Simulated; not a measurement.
The reference is a 16-atom supercell of ZrN in the rock salt structure (space group Fm-3m, No. 225; a = 4.552 Å) at its relaxed geometry.

The values are results of plane-wave PAW DFT at the PBEsol level (unnamed code 420 eV), no spin-orbit coupling, not measurements.

One neutral defect a cell, atoms relaxed at fixed cell.

One change was made to it. Results:

The pressure goes from zero to 16.0 GPa; the largest displacement of a host atom from its site in the perfect cell comes out as 0.24 Å.

Q: Which change produced these results?
A. N interstitial (started 1.78 Å from the nearest host atom)
B. N on a Zr site (antisite), symmetric start
C. Be on a Zr site
D. N vacancy, symmetric start

A: A, N interstitial (started 1.78 Å from the nearest host atom). For comparison, the pressure in the other runs: Be on a Zr site gives -4.9 GPa; N on a Zr site (antisite), symmetric start gives -0.4 GPa; N vacancy, symmetric start gives 0.4 GPa.

In so small a cell the defect repeats every few ångströms: this is an ordered compound, not a dilute defect. Defects with a symmetric start kept the site's symmetry and may sit on a saddle; the others started slightly shaken. All final runs are without spin polarisation. An odd electron count without spin: Zr8N9, Zr7N9 and Zr8N7.
